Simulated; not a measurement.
**A computed series for Ag: point defects**

Start from an 8-atom supercell of Ag in the fcc (Cu type) structure (space group Fm-3m, No. 225; a = 4.149 Å) at its relaxed geometry.

One neutral defect a cell, atoms relaxed at fixed cell.

Level of theory: PBE, scalar-relativistic without spin-orbit coupling, earlier PAW set.

| variant | largest displacement of a host atom from its site in the perfect cell | pressure |
|---|---|---|
| perfect supercell | – | 0.0 GPa |
| Li interstitial (started 2.07 Å from the nearest host atom) | 0.13 Å | 11.5 GPa |
| Ag vacancy, symmetric start | 0.00 Å | -2.8 GPa |
| Co on a Ag site | 0.00 Å | -3.3 GPa |
| Ag interstitial (started 1.76 Å from the nearest host atom) | 0.63 Å | 35.8 GPa |
| Zn on a Ag site | 0.00 Å | -1.8 GPa |

Other magnetic orders, which the real material may have, were not ruled out. In so small a cell the defect repeats every few ångströms: this is an ordered compound, not a dilute defect. Defects with a symmetric start kept the site's symmetry and may sit on a saddle; the others started slightly shaken.
